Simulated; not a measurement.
By hand: energy of the reaction between neutral defects in SiC (4H, P6₃mc)

This concerns the energy of the reaction between neutral defects in SiC (4H, P6₃mc). Reaction: cell B + Si (diamond) → cell A. A negative value means that the right-hand side lies lower.

A: a supercell of 96 sites of SiC (4H, P6₃mc) with Mo off the lattice sites (6 C at 2.21–2.33 Å and 6 Si at 2.22–2.50 Å); spin state with PBE: run without spin.

B: a supercell of 96 sites of SiC (4H, P6₃mc) with Mo on a Si site (4 C at 2.03–2.08 Å); spin state with PBE: net moment 2.0 μB a cell.

Method: PAW, neutral cells at 0 K with nuclei at rest, on structures from PBE. The program runs with its default PAW set. Other levels take these structures. The lattices are those relaxed with PBE, so at other levels the solids can be strained, which adds to the spread. Larger cells are relaxed from a start prepared with the learned potential CHGNet, on a coarser mesh till forces fall under 0.03 eV/Å, which some starts already meet. A dispersion term (D3(BJ), or D4 for r2SCAN) was computed beside these levels and is taken off wherever the name lacks it. The PAW files were made for PBE and serve at the other functionals too. Space groups of crystals are read within 0.01 Å. No search over spin orders was made beyond those shown. Cell A has symmetry Pm within 0.02 Å and got no random move, so less symmetric positions, which may lie lower, weren't tried.

Total energies of the cells in eV, at zero smearing width. They compare only within one column; the weights balance every element.

```tsv
cell	atoms	weight	r2SCAN	r2SCAN+D4
A: SiC:Mo_i	97	+1	-47742.90841	-47754.92977
B: SiC:Mo_Si	96	−1	-47108.66402	-47120.42585
Si (diamond)	2	−1/2	-1278.13039	-1278.36436
```

r2SCAN: (-47742.90841) − (-47108.66402) − 1/2 × (-1278.13039) = 4.821 eV.

r2SCAN+D4: (-47754.92977) − (-47120.42585) − 1/2 × (-1278.36436) = 4.678 eV.

What follows from the r2SCAN value: Per mole of the reaction as written, 4.821 eV × 96.485 = 465.2 kJ.
